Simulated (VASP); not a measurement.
## GaP: transverse stress against strain

GaP (zinc blende, F-43m, 20.180 Å³/atom and stress up to 0.24 GPa in the relaxed cell, cube axes along x, y and z) under an equal strain ε along x and y, with z held. r2SCAN in VASP (plane waves, PAW), 480 eV, 10×10×10 Γ-centred mesh, Gaussian smearing 0.05 eV; ions are relaxed, or left where forces stay under 0.02 eV/Å, within the symmetry of each cell. Stress is positive for a compressed cell.

Here s stands for strain and y for stress zz.

| strain (%) | stress zz (GPa) |
|---|---|
| -3.00 | ? |
| -1.50 | 2.24 |
| -1.00 | 1.52 |
| -0.50 | 0.87 |
| 0.00 | 0.24 |
| 0.50 | -0.36 |
| 1.00 | -0.92 |
| 1.50 | -1.45 |

**Question.** Using a straight line, estimate the missing y at s = -3.00 from the other rows, showing the fit.

**Answer.** Means: s 0, y 0.306. About the means, the sum of products is -8.5900 and the sum of squares of s is 7.0000; the slope is their ratio. Least squares gives y = 0.306 - 1.2271·s. Residuals (row less fit): 0.093, -0.013, -0.050, -0.066, -0.052, 0.001, 0.085; standard error 0.072 (degrees of freedom: 5). The slope gives the elastic constant 2C12 = 123 ± 3 GPa (± standard error of the fit, which holds the terms cut off). At the withheld row, y = 0.306 - 1.2271 × (-3.0) = 3.987 GPa. The calculation gives 4.64 GPa, 0.653 GPa above the prediction (10.7 % of the range of y in the table). The row lies outside the fitted rows, so this is an extrapolation. From the scatter of the fitted rows alone, a prediction at this place has a standard error of 0.112 GPa, so the miss is 5.8 times that.

A polynomial of degree 2 through the 12 other runs of the series gives 4.59 there, so most of the miss is curvature that the fit leaves out. Rows are the converged runs of the series near zero and its far end, less any whose ions stayed unrelaxed beside relaxed ones; series whose fitted rows scatter by over a few per cent of the range, as at a crossing or softening among them, aren't shown in this form. Most that stay on the fit to the last digits aren't either.
